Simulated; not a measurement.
## A computed series for Si: element substitutions

Consider Si in the diamond structure (space group Fd-3m, No. 227; a = 5.444 Å).

Each row replaces one element on all its sites; cell and atoms are relaxed.

All numbers come from r2SCAN (PAW, no spin-orbit coupling), earlier PAW set.

```
variant  band gap  volume per atom
-------  --------  ---------------
base      0.78 eV         20.17 Å³
Si → C          …                …
Si → Pb      zero         42.01 Å³
Si → Fe      zero         19.94 Å³
```

Problem. What belongs in the blanks?

Solution. 
- Si → C, band gap: 4.36 eV
- Si → C, volume per atom: 5.64 Å³

Fe was run ferromagnetic and keeps about 2.8 μB per atom; the other rows are without spin polarisation. Stability against distortions was not tested. As relaxed here, Fe is a hypothetical phase, not in the database extracts checked. For Pb in this form, whether it has been made was not checked. This is not the structure that Pb has at room temperature and ambient pressure.
